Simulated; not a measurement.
Input for fcc Cu (1 1 0) on tetragonal ZrO2 (1 0 0) (film strained to the substrate, faces as cut):

Input:
```yaml
crystal:
  lattice:
    - [5.282883, 0.0, 0.059979162]
    - [0.0, 3.621049, -0.002378709]
    - [2.946323021, -0.923096753, 26.4340605]
  atoms:
    - { symbol: Zr, position: [0.365145105, 0.497076802, 0.044128681] }
    - { symbol: Zr, position: [0.841172748, 0.012543261, 0.094686831] }
    - { symbol: O, position: [0.150256018, -0.002838131, 0.032048409] }
    - { symbol: O, position: [0.624749652, -0.000776325, 0.034043659] }
    - { symbol: O, position: [0.053831706, 0.514537672, 0.100715947] }
    - { symbol: O, position: [0.563635608, 0.516492917, 0.106196888] }
    - { symbol: Zr, position: [0.395172007, 0.539590325, 0.184749501] }
    - { symbol: Zr, position: [0.872317944, 0.053877028, 0.24188868] }
    - { symbol: O, position: [0.209590214, 0.037615161, 0.179474632] }
    - { symbol: O, position: [0.705937874, 0.033939905, 0.173286689] }
    - { symbol: O, position: [0.06790554, 0.554682711, 0.24477756] }
    - { symbol: O, position: [0.576095135, 0.554655694, 0.247714531] }
    - { symbol: Zr, position: [0.345223127, 0.574771709, 0.322173844] }
    - { symbol: Zr, position: [0.818535722, 0.090332819, 0.379329549] }
    - { symbol: O, position: [0.148708774, 0.072888309, 0.314243586] }
    - { symbol: O, position: [0.642114767, 0.072278527, 0.315060596] }
    - { symbol: O, position: [1.007613548, 0.590064137, 0.380249714] }
    - { symbol: O, position: [0.51019935, 0.589690565, 0.388963134] }
    - { symbol: Zr, position: [0.359753053, 0.609313058, 0.469414218] }
    - { symbol: Zr, position: [0.838854623, 0.120942106, 0.517341511] }
    - { symbol: O, position: [0.140903873, 0.107094365, 0.458472875] }
    - { symbol: O, position: [0.633895586, 0.1069425, 0.455739629] }
    - { symbol: O, position: [1.053810925, 0.624745232, 0.528853635] }
    - { symbol: O, position: [0.581268501, 0.624606753, 0.527515905] }
    - { symbol: Cu, position: [0.779121236, 0.84643565, 0.670357813] }
    - { symbol: Cu, position: [0.278930193, 0.846337081, 0.670612647] }
    - { symbol: Cu, position: [0.050614067, 0.33568203, 0.62595136] }
    - { symbol: Cu, position: [0.552918964, 0.336622536, 0.626265277] }
    - { symbol: Cu, position: [0.24578461, 0.868838094, 0.766763907] }
    - { symbol: Cu, position: [0.745421249, 0.868934759, 0.766968573] }
    - { symbol: Cu, position: [0.512899569, 0.357114466, 0.719767998] }
    - { symbol: Cu, position: [0.012037163, 0.357105619, 0.719409516] }
    - { symbol: Cu, position: [0.712964593, 0.895425865, 0.862863712] }
    - { symbol: Cu, position: [0.214207465, 0.89513917, 0.862355749] }
    - { symbol: Cu, position: [0.980102547, 0.381685991, 0.814361527] }
    - { symbol: Cu, position: [0.480507529, 0.381956622, 0.814962535] }
    - { symbol: Cu, position: [0.167912459, 0.9156293, 0.954604994] }
    - { symbol: Cu, position: [0.674157743, 0.915134886, 0.955534597] }
    - { symbol: Cu, position: [0.444968688, 0.408796276, 0.91076339] }
    - { symbol: Cu, position: [0.944678234, 0.408805037, 0.909562179] }
basis:
  ecutwfc: 420
  ecutrho_ratio: 4
  xc_grid: 2
kpoints:
  mp_grid: { grid: [5, 7, 1] }
hamiltonian:
  xc: pbe
  dispersion: none
  pseudopotentials: { kind: paw }
scf:
  n_extra_bands: 60
  occupations: { method: fermi_dirac, width: 0.05 }
output:
  forces: true
  stress: true
  eigenstates:
    kpoints:
      - [0, 0, 0]
      - [0.5, 0, 0]
      - [0, 0.5, 0]
      - [0.5, 0.5, 0]
    e_range: [-3.5, 3.5]
    localisation: true
relax:
  f_tol: 0.04
  max_steps: 70
  cell: { fix: [a, b, gamma], stress_tol: 0.3 }
```

Computed with PBE (plane waves to 420 eV, PAW). Scalar-relativistic, without spin–orbit coupling; the runs are not spin-polarised. Its k-point mesh 5×7×1, Fermi–Dirac width 0.05 eV.

Q: What does the end of the output print (band table and long remarks left out, numbers rounded to eight decimals)?

A: 
```
SCF converged after 7 iterations
Free energy (F): -148590.351255 eV
Harris-Foulkes:  -148590.351255 eV  (|F-HF|=2.21e-9)
Internal energy: -148590.303211 eV  (E = F + TS)
E sigma→0 (E₀):  -148590.327233 eV
Entropy (-TS):   -0.048044 eV (-1.201 meV/atom)
Fermi energy:    13.963498 eV
--- Per-component energies (eV) ---
  E_band       = -7206.192591
  E_kinetic    = 10278.502365
  E_local      = -301526.685496  (includes V_loc(G=0)·N_el)
  E_nonlocal   = 7625.880465
  E_hartree    = 144881.864351
  E_xc         = -3915.910285
  E_vxc        = -4894.405068  (∫ρ·V_xc dr)
  E_paw        = -52769.868812  (= ΣΔE_a)
  E_vpaw       = -8453.276434  (= ΣTr[D̂ρ^β])
  E_aug_tail   = 0.044103  (compensation charges beyond the density's cutoff)
  E_ewald      = 46835.870098
  E_smearing   = -0.048044  (= −TS)
  E_closure    = 0.000000  (closes the sum)
  Σ components = -148590.351255   (vs F -148590.351255, Δ=0.00e0)
--- Forces (eV/Å), atoms counted from 1 ---
  atom   1  Zr     0.00056102     0.00001214     0.00578377
  atom   2  Zr    -0.00486224    -0.00040658     0.00949910
  atom   3  O      0.00031639     0.00054768    -0.00229631
  atom   4  O      0.00001222     0.00034298    -0.00451192
  atom   5  O     -0.00117146    -0.00049219    -0.00052039
  atom   6  O      0.00172347     0.00038939    -0.00877115
  atom   7  Zr    -0.00246760     0.00007804     0.01098874
  atom   8  Zr    -0.00105607    -0.00025089    -0.00091852
  atom   9  O      0.00101288     0.00060409    -0.00118566
  atom  10  O      0.00468792    -0.00000417     0.00107293
  atom  11  O     -0.00030727    -0.00052381    -0.00169720
  atom  12  O     -0.00080708    -0.00001884    -0.00454974
  atom  13  Zr     0.00081065    -0.00010624    -0.00190355
  atom  14  Zr     0.00258749     0.00034814    -0.01577138
  atom  15  O     -0.00029285     0.00076842     0.00289411
  atom  16  O      0.00217224    -0.00033349     0.00622926
  atom  17  O     -0.00105253    -0.00064727     0.00265452
  atom  18  O     -0.00273053     0.00008077     0.00387631
  atom  19  Zr     0.00389701     0.00029617    -0.01443679
  atom  20  Zr    -0.00119690    -0.00010861    -0.00945308
  atom  21  O      0.00087185     0.00063133     0.00265322
  atom  22  O     -0.00099019    -0.00015072     0.01210762
  atom  23  O     -0.00091120    -0.00053672     0.00498275
  atom  24  O      0.00114580    -0.00045677     0.00655188
  atom  25  Cu    -0.00001606    -0.00031624    -0.00020754
  atom  26  Cu     0.00026315     0.00006766    -0.00086767
  atom  27  Cu     0.00093723     0.00024746     0.00208832
  atom  28  Cu    -0.00090838     0.00022435     0.00149183
  atom  29  Cu    -0.00033626     0.00005733     0.00072467
  atom  30  Cu     0.00011770     0.00006214     0.00049883
  atom  31  Cu     0.00032298     0.00001623    -0.00029024
  atom  32  Cu     0.00005381    -0.00000067    -0.00018071
  atom  33  Cu    -0.00044229    -0.00008200     0.00023765
  atom  34  Cu    -0.00037220    -0.00002080     0.00010693
  atom  35  Cu     0.00010107     0.00000089    -0.00089856
  atom  36  Cu    -0.00054874     0.00001125    -0.00062490
  atom  37  Cu    -0.00104713    -0.00022260    -0.00361386
  atom  38  Cu     0.00085349    -0.00018256    -0.00261613
  atom  39  Cu    -0.00038984     0.00003905     0.00029587
  atom  40  Cu    -0.00054676     0.00003419     0.00068653
  max |Σ_I F_I| component: 1.10e-4 eV/Å
--- Stress (GPa, compression-positive) ---
        2.711465      -0.002122       0.067814
       -0.002122      -5.453139      -0.018921
        0.067814      -0.018921      -0.076378
  P = ⅓ Tr σ = -0.9394 GPa (-9.394 kbar)
--- Relaxed structure (11 steps of the walk, 10 accepted, 1 SCFs on fresh bases) ---
  F+E_penalty+E_count = -148590.35125496 eV   max|allowed force component| = 1.577e-2 eV/Å   (the final SCF, on the basis selected at the relaxed cell)
  cell:  # Å, volume = 495.5533 Å³
    - [5.28247582, -0.00023109, 0.08887895]
    - [-0.00088273, 3.62054801, 0.06027303]
    - [3.09618181, -0.46663730, 25.95499057]
  atoms:
    - { symbol: Zr, position: [0.28897254, 0.48685470, 0.04197001] }
    - { symbol: Zr, position: [0.76630411, -0.01293134, 0.09224333] }
    - { symbol: O, position: [0.07787902, -0.01346769, 0.03135950] }
    - { symbol: O, position: [0.55205622, -0.01366812, 0.03283416] }
    - { symbol: O, position: [-0.02817428, 0.48712281, 0.09883272] }
    - { symbol: O, position: [0.48288411, 0.48688726, 0.10602862] }
    - { symbol: Zr, position: [0.34040266, 0.48721643, 0.18708099] }
    - { symbol: Zr, position: [0.82776590, -0.01225442, 0.23806218] }
    - { symbol: O, position: [0.15067996, -0.01281214, 0.17962346] }
    - { symbol: O, position: [0.63737971, -0.01266028, 0.17430269] }
    - { symbol: O, position: [0.01798089, 0.48777576, 0.24569184] }
    - { symbol: O, position: [0.53211648, 0.48765743, 0.25041043] }
    - { symbol: Zr, position: [0.38694597, 0.48797408, 0.33153925] }
    - { symbol: Zr, position: [0.87432634, -0.01151823, 0.38251460] }
    - { symbol: O, position: [0.19671825, -0.01206674, 0.32389303] }
    - { symbol: O, position: [0.68256162, -0.01192415, 0.31918063] }
    - { symbol: O, position: [1.06404783, 0.48851771, 0.38996040] }
    - { symbol: O, position: [0.57736102, 0.48837976, 0.39528809] }
    - { symbol: Zr, position: [0.44877380, 0.48866354, 0.47737723] }
    - { symbol: Zr, position: [0.92614182, -0.01112088, 0.52763954] }
    - { symbol: O, position: [0.24320188, -0.01139935, 0.47076685] }
    - { symbol: O, position: [0.73211537, -0.01118158, 0.46357009] }
    - { symbol: O, position: [1.13730963, 0.48919373, 0.53824867] }
    - { symbol: O, position: [0.66314291, 0.48938831, 0.53676773] }
    - { symbol: Cu, position: [0.81584945, 0.98771695, 0.66058311] }
    - { symbol: Cu, position: [0.31550715, 0.98758976, 0.66259037] }
    - { symbol: Cu, position: [0.09800739, 0.48725248, 0.61688727] }
    - { symbol: Cu, position: [0.59422748, 0.48724637, 0.61571043] }
    - { symbol: Cu, position: [0.24945682, 0.98781068, 0.76117489] }
    - { symbol: Cu, position: [0.74848661, 0.98780205, 0.76050349] }
    - { symbol: Cu, position: [0.53262508, 0.48772281, 0.71080381] }
    - { symbol: Cu, position: [0.03244518, 0.48773391, 0.71122688] }
    - { symbol: Cu, position: [0.68305086, 0.98803929, 0.85882260] }
    - { symbol: Cu, position: [0.18324141, 0.98802633, 0.85839586] }
    - { symbol: Cu, position: [0.96626439, 0.48794535, 0.80845033] }
    - { symbol: Cu, position: [0.46724506, 0.48795373, 0.80912054] }
    - { symbol: Cu, position: [0.11750208, 0.98851016, 0.95273364] }
    - { symbol: Cu, position: [0.62128350, 0.98851479, 0.95391604] }
    - { symbol: Cu, position: [0.39974203, 0.48805260, 0.90903738] }
    - { symbol: Cu, position: [0.90008945, 0.48816661, 0.90703331] }
```

The oxide was cut from tetragonal ZrO2 but doesn't keep that structure: already in the input its Zr planes are unevenly spaced along the normal, and in the relaxed cell they are paired and successive layers are shifted along a. The energy and stress belong to the whole stack of copper and this distorted oxide.

Cost: very roughly 100 core-minutes.
